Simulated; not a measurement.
# By hand: energy of one form of Cu over another

This concerns the energy of one form of Cu over another. The value is E(A) − E(B), in meV per atom.

A: Cu (simple cubic, Pm-3m), 1 atom in the cell; this is a structure built by hand that this text hasn't matched to a measured one; spin state with PBE: run without spin.
```xyz
1
Lattice="2.4065 0.0000 0.0000 0.0000 2.4065 0.0000 0.0000 0.0000 2.4065" Properties=species:S:1:pos:R:3 pbc="T T T"
Cu     0.0000     0.0000     0.0000
```

B: Cu (fcc, Fm-3m), 1 atom in the cell; spin state with PBE: run without spin. Conventional cell: a = b = c = 3.630 Å, α = β = γ = 90.00°.

The program with PAW potentials; structures come from PBE relaxations, nuclei static, no net charge. The program runs with its default PAW set. Other levels take these structures. The lattices are those relaxed with PBE, so at other levels the solids can be strained, which adds to the spread. A D3(BJ) dispersion term was computed with PBE and is taken off here; RPBE was run without one. No phonons were computed, so the higher form may be unstable once its symmetry is let go.

Total energies of the cells in eV, at zero smearing width. They compare only within one column; the weights balance every element.

| cell | atoms | weight | PBE | RPBE |
|---|---|---|---|---|
| A: Cu (simple cubic) | 1 | +1 | -6624.70406 | -6629.91380 |
| B: Cu (fcc) | 1 | −1 | -6625.17461 | -6630.36091 |

PBE: (-6624.70406) − (-6625.17461) = 0.471 eV; dividing by the one atom gives 471 meV/atom.

RPBE: (-6629.91380) − (-6630.36091) = 0.447 eV; dividing by the one atom gives 447 meV/atom.

What follows from the PBE value: Against the thermal energy at 300 K, k_BT = 25.9 meV, the difference of 470.6 meV per atom is 18 k_BT. To turn the order at 1000 K, where k_BT = 86.2 meV, the higher one would need 5.5 k_B per atom more entropy.
